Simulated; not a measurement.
Amorphous Ge₂₂O₄₀

Preparation: random packing, a CHGNet melt and quench, and a DFT relaxation. O atoms were pushed apart under 1.9 Å during the dynamics, to hinder bonds among them. The hot cell started wider than the set density and was brought back towards it in steps. It is the lowest in DFT energy of 2 quenches. It is a model cell: composition and starting density were chosen by hand, and all elements were melted together. No dispersion term was used.

Methods: PBE, scalar-relativistic without spin-orbit coupling; r2SCAN, scalar-relativistic without spin-orbit coupling; HSE06, scalar-relativistic without spin-orbit coupling. Geometry, pressure, stress and energy are those of the PBE run. Its sampling: a 2×2×2 Γ-centred mesh; Fermi-Dirac width 0.02 eV; no spin polarisation. Other functionals are single points at the zone centre (r2SCAN at 500 eV; exact exchange cut at the cell's faces), free to take moments where seeds were set. The usual formal charges leave 8 electrons over, so the level spacing at the Fermi energy parts defect or band states and needn't be the band gap. At PBE the levels at the filled edge of the gap are localised (band-tail or defect states), and the nearest spread-out levels lie 2.7 eV apart at the zone centre.

The number of atoms in the cell is 62 and the density (volume relaxed, without dispersion) is 3.61 g/cm³. The volume per atom comes out as 112.1 bohr³. The pressure on a 2×2×2 Γ-centred mesh is 0.02 GPa and the largest force and stress component on that mesh (the relaxation ran on the zone centre alone) is 0.09 eV/Å and 0.0 GPa. The energy relative to quartz-type GeO2 + germanium (lowest mix at this level among the phases computed, not always the ambient ones) comes out as 0.073 eV/atom and the level spacing at the Fermi energy on a 2×2×2 Γ-centred mesh (PBE) is 2.29 eV. The level spacing at the Fermi energy at the zone centre (PBE) comes out as 2.32 eV. The level spacing at the Fermi energy at the zone centre (r2SCAN) comes out as 2.77 eV and the level spacing at the Fermi energy at the zone centre (HSE06) comes out as 3.58 eV.

Bonds are counted up to Ge-Ge 2.81 Å, Ge-O 2.08 Å, O-O 1.58 Å. Two cations that share two anions don't count as bonded, nor two that share one unless they lie closer than Ge-Ge 2.57 Å.

```json
{
  "Mean coordination of Ge by anions": "3.64 (4 with 2, 18 with 4)",
  "Mean coordination of O": "2.00 (40 with 2)",
  "Mean Ge-O bond": "1.786 Å (spread 0.035 Å, 80 counted)",
  "Bond angle at Ge": "mean 109.0°, spread 5.3°"
}
```

Its density started from a set value of 3.98 g/cm³. Cooling (nominally 170 K/ps over its main leg) ran many orders faster than in experiment, which tends to leave more defects and strain. One small periodic cell is one sample of the glass; other quenches scatter about these values. Volume and shape were free in the relaxation.
